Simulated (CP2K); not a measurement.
## A short convergence ladder for GaP (R3m, 2 atoms in the cell)

```xyz
2
Lattice="3.8653 0.0000 0.0000 1.9326 3.3474 0.0000 1.9326 1.1158 3.1560" Properties=species:S:1:pos:R:3 pbc="T T T"
Ga     0.0408     0.0236     0.0167
P      1.9326     1.1158     0.7890
```

Base method: PBE, GPW, DZVP-MOLOPT-SR-GTH basis, GTH-PBE potentials (GTH_POTENTIALS) (CP2K).

Base settings: CUTOFF = 600 Ry; REL_CUTOFF = 50 Ry; SMEAR/METHOD = FERMI_DIRAC; ELECTRONIC_TEMPERATURE = 232.09 K; KPOINTS/SCHEME = MONKHORST-PACK 4 4 4; GAMMA_CENTERED = T; XC_FUNCTIONAL = PBE; Ga/BASIS_SET = DZVP-MOLOPT-SR-GTH-q13; Ga/POTENTIAL = GTH-PBE-q13; P/BASIS_SET = DZVP-MOLOPT-SR-GTH-q5.

**The width of Fermi-Dirac smearing**

The mesh stays at the base's, so the ladder's end is converged at best in this setting alone.

Only quantities that move along the ladder and can be compared are tabulated.

| ELECTRONIC_TEMPERATURE | free energy less the last step's (meV/atom) | pressure (GPa) | largest difference of a force vector from the last step's (eV/Å) |
|---|---|---|---|
| 11604.5 K | -376.07 | 6.49 | 0.120 |
| 5802.26 K | -41.44 | 3.38 | 0.050 |
| 2320.9 K | -0.68 | 2.75 | 0.005 |
| 1160.45 K | 0.00 | 2.73 | 0.000 |

Widest ELECTRONIC_TEMPERATURE that holds the forces within 0.02 eV/Å of the last step, with all finer ones: 2320.9 K; the step before is off by 0.050 eV/Å.

Widest ELECTRONIC_TEMPERATURE that holds the free energy within 2 meV/atom of the last step, with all finer ones: 2320.9 K; the step before is off by 41 meV/atom.

Widest ELECTRONIC_TEMPERATURE that holds the pressure within 1 GPa of the last step, with all finer ones: 5802.26 K; the step before is off by 3.8 GPa.

On the base run: the starting cell has typed, rounded lattice constants, without a prior relaxation at this level. Its lattice was rescaled by up to half a per cent. One atom was moved a little off its site on purpose. Values carry the incompleteness of an atom-centred basis.
